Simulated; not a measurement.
**A hop of interstitial Hf in rutile TiO2, charge state +4**

Consider interstitial Hf in rutile TiO2, charge state +4. Level of theory: PBE, PAW (plane waves to 420 eV).

Settings: 72 host sites, the relaxed PBE lattice, a 2×2×2 k-point mesh shifted by half a step, smearing 0.01 eV, spin-restricted, no image-charge correction. Static, classical nuclei. Spin-orbit coupling is left out. The charge state is imposed; whether it is stable for some Fermi level was not computed. Sites that were not tried may lie lower.

| Route | Start site over the lowest site run (eV) | Hop (Å) | Forward barrier (eV) | Backward barrier (eV) | Neighbours at the start | Neighbours at the saddle | Saddle order |
|---|---|---|---|---|---|---|---|
| several atoms move together, Hf the farthest | 0.00 | 1.40 | 0.06 | 0.06 | 2 O at 1.99, 2 O at 2.08, 2 O at 2.10 Å | 4 O at 1.99, 2 O at 2.54, 2 O at 2.56 Å | inconclusive, on a symmetry element |

Paths come from CI-NEB runs.  A band can be held on a symmetry element, so unchecked saddle points there may be too high.
